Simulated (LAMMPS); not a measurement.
Atomistic model of a symmetric tilt boundary about [001] in Ni (fcc), boundary plane (320) of one grain on (3-20) of the other.

Level of theory: classical force field (static), pair style eam, the elements' _u3.eam files (universal-3 set of Foiles, Baskes and Daw) (LAMMPS).

| Quantity | Result |
|---|---|
| boundary energy (lowest found) | 1.16 J/m² |
| excess volume | 0.30 Å |
| Σ | 13 |
| rotation about the axis | 67.38 ° |
| disorientation (full cubic symmetry) | 22.62 ° |
| largest excess energy of an atom | 0.37 eV |
| lattice constant at 0 K | 3.520 Å |
| cost | around 27 core-seconds (rough) |

Potential: the _u3.eam files of the LAMMPS distribution; the Cu file's header cites Foiles et al, Phys Rev B, 33, 7983 (1986).
